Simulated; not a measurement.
Start from InP in the zinc blende structure (space group F-43m, No. 216).

```
CELL_PARAMETERS angstrom
      0.00000     2.97990     2.97990
      2.97990     0.00000     2.97990
      2.97990     2.97990     0.00000
ATOMIC_POSITIONS crystal
  P  0.75000 0.75000 0.75000
  In 0.00000 0.00000 0.00000
```

Cartesian axes are those of the cell as printed.

Level of theory: PBE, no spin-orbit coupling, earlier PAW set.

Base values:

| Property | Result |
|---|---|
| Band gap | 0.44 eV |

Perturbation: compressive biaxial strain of 4.16 % in the plane normal to [111], as in epitaxy on a mismatched substrate; the out-of-plane cell vector and the atoms relax.

**Question.** What happens to the ratio −ε⊥/ε∥, in-plane stress and band gap?

**Answer.** The ratio −ε⊥/ε∥ amounts to 0.60; the mean in-plane stress (compression positive) amounts to +6.1 GPa; the band gap grows by 0.03 eV (0.44 eV → 0.47 eV).

Stability against distortions was not tested.
